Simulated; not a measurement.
BaO: Ba interstitial (started 2.17 Å from the nearest host atom), symmetric start

Take a 16-atom supercell of BaO in the rock salt structure (space group Fm-3m, No. 225; a = 5.544 Å) at its relaxed geometry as the base.

It is then changed as follows: a neutral Ba interstitial (started 2.17 Å from the nearest host atom), symmetric start, atoms relaxed at fixed cell.

Method: r2SCAN, PAW, cutoff 500 eV, without spin-orbit coupling. k-mesh 4×4×4 (Γ-centred); smearing 0.01 eV (Fermi–Dirac).

```json
[
 {"quantity": "pressure", "base": "0.0 GPa", "changed": "9.9 GPa", "shift": "+9.9 GPa"},
 {"quantity": "largest displacement of a host atom from its site in the perfect cell", "base": "–", "changed": "0.51 Å", "shift": "–"},
 {"quantity": "final site of the added atom", "base": "–", "changed": "4 O at 2.43–2.50 Å (tetrahedral)", "shift": "–"}
]
```

Cost of the whole job for the changed cell (relaxation, final SCF and bands): very roughly 30 core-minutes.

Other magnetic orders, which the real material may have, were not ruled out. In so small a cell the defect repeats every few ångströms: this is an ordered compound, not a dilute defect. The mesh was chosen for an insulator and is coarse for the gapless case. The defect started on the symmetric site and kept its symmetry, so it may sit on a saddle. Seeded moments were not kept for Ba interstitial (started 2.17 Å from the nearest host atom). The defect cell is spin-polarised and ends with 0.0 μB.
